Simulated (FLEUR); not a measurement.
## Short convergence ladders for La (Fm-3m, 1 atom in the cell)

```yaml
crystal:
  lattice:
    - [0.00000, 2.66932, 2.66932]
    - [2.66932, 0.00000, 2.66932]
    - [2.66932, 2.66932, 0.00000]
  atoms:
    - { symbol: La, position: [0.00000, 0.00000, 0.00000] }
```

Base method: FLEUR with LDA (Perdew-Zunger), all-electron FLAPW (FLEUR), scalar-relativistic valence.

Base settings: Kmax = 3.8 1/bohr; GmaxXC = 15.2 1/bohr; xcFunctional = pz; jspins = 1; l_soc = F; mode = hist; fermiSmearingEnergy = 0.00367493 Htr; mesh (inpgen div1-3) = 5 5 5; inpgen gamma flag = false; Gmax = 15.2 1/bohr.

Core times come from one kind of shared machine, to one figure; runs under 30 s give none.

**Shifted k-point meshes**

Only quantities that move along the ladder and can be compared are tabulated.

```csv
kpt_div,free energy less the last step's (meV/atom),core time / last (rough)
4 4 4,6.03,–
6 6 6,1.02,–
8 8 8,-0.06,–
10 10 10,-0.11,0.09
12 12 12,-0.06,0.1
14 14 14,-0.02,0.2
26 26 26,0.00,1
```

Coarsest kpt_div that holds the free energy within 2 meV/atom of the last step, with all finer ones: 6 6 6; the step before is off by 6.0 meV/atom.

**The width of Fermi-Dirac smearing**

In this ladder: kpt_div = 8 8 8; kpt_gamma = true.

Narrow widths need finer meshes than wide ones, so the last steps can hold mesh noise.

Only quantities that move along the ladder and can be compared are tabulated; pressure and forces are left out, as mesh noise rules them at narrow widths.

| fermiSmearingEnergy | free energy less the last step's (meV/atom) | energy extrapolated to zero width less the last step's (meV/atom) |
|---|---|---|
| 0.0367493 Htr | -2621.73 | -394.30 |
| 0.0183747 Htr | -707.52 | -10.75 |
| 0.0110248 Htr | -234.69 | 2.53 |
| 0.00734986 Htr | -87.65 | -1.19 |
| 0.00367493 Htr | 0.00 | 0.00 |

Widest fermiSmearingEnergy that holds the free energy within 5 meV/atom: not settled: the last two steps still differ by 88 meV/atom, over half the tolerance, so the ladder does not show it.

Widest fermiSmearingEnergy that holds the energy extrapolated to zero width within 2 meV/atom: not settled: the last two steps still differ by 1.2 meV/atom, over half the tolerance, so the ladder does not show it.

The extrapolation to zero width removes most of the smearing's effect on the energy.

**The mesh under tetrahedron occupations**

In this ladder: mode = tetra; fermiSmearingEnergy = 0.0001 Htr; kpt_gamma = true.

Only quantities that move along the ladder and can be compared are tabulated.

| kpt_div | free energy less the last step's (meV/atom) | core time / last (rough) |
|---|---|---|
| 5 5 5 | 102.52 | – |
| 6 6 6 | 36.86 | – |
| 7 7 7 | 30.89 | – |
| 8 8 8 | 33.73 | – |
| 10 10 10 | 25.19 | 0.2 |
| 13 13 13 | 14.07 | 0.2 |
| 16 16 16 | 6.70 | 0.4 |
| 20 20 20 | 3.02 | 0.6 |
| 25 25 25 | 0.00 | 1 |

Coarsest kpt_div that holds the free energy within 5 meV/atom: not settled: the last two steps still differ by 3.0 meV/atom, over half the tolerance, so the ladder does not show it.

On the base run: the starting cell comes from a database of computed structures (which also holds hypothetical and non-ambient phases and stackings), without a prior relaxation at this level. Its lattice was rescaled by up to half a per cent. Values depend on the basis (sphere radii, cutoffs, local orbitals), which need not be converged.

Left out of this page: 1 run of the series outside the window shown, repeating another row's setting, or not comparable; 1 run of the series failed or unconverged.
